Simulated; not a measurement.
Cost and result by functional for the adsorption energy of N on the 1x1 (111) surface of fcc Pt, one in a 2x2 cell, started at the site 'bridge Pt-Pt (span 2.8 Å)', in the program (plane waves, PAW). Single points on the PBE structure, on one kind of machine; costs are rough ratios of the slab run's core time (references not counted) to the cheapest single point. r2SCAN's cost holds its higher cutoff (500 against 420 eV). Differences are taken against r2SCAN for comparison alone: no measured value is at hand, so the table doesn't rank accuracy.

Set-up: 17 atoms, 6.9 Å thick at the start under the adsorbate (thin: gaps and levels are the slab's own); mesh 6x6x1; 0.1 eV smearing; dipole correction on; 8 atoms held, the rest relaxed; symmetry of the start imposed; no spin, no spin-orbit, no U, no dispersion correction. At the end it is bonded to 3 Pt. In PBE it is, or lies within 0.03 eV of, the lowest of the starts that converged. These notes are the PBE run's. Adsorption energies are against ½ N2(g). A negative adsorption energy means that the adsorbate is more stable on the surface than in its reference.

| functional | relative cost | adsorption energy (eV) | less r2SCAN (eV) |
|---|---|---|---|
| RPBE | 1 | 0.68 | 0.42 |
| r2SCAN | 2 | 0.25 | 0.00 |
| PBE (the relaxed run's value) | – | 0.41 | 0.16 |

The values span 0.42 eV, while the single points' costs differ by a factor of roughly 2. Differences are of unrounded values.

The program is an electronic-structure code.
